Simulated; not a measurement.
**SnPd₃ (Pm-3m, No. 221)**

Method: PBE (PAW).

Settings: plane-wave cutoff 520 eV, scalar-relativistic PAW data made under PBE.

Cell (relaxed at this level):

```xyz
4
Lattice="4.0388 0.0000 0.0000 0.0000 4.0388 0.0000 0.0000 0.0000 4.0388" Properties=species:S:1:pos:R:3 pbc="T T T"
Sn     0.0000     0.0000     0.0000
Pd     0.0000     2.0194     2.0194
Pd     2.0194     0.0000     2.0194
Pd     2.0194     2.0194     0.0000
```

```json
{
  "lattice_constant_a": "4.039 Å"
}
```

Note: the volume lies 6 % above that of the published cell.

Spin–orbit coupling is not included.

Computed values are for the static lattice.

The result took around 120 core-seconds (rough).

The program is a code for electronic structure.
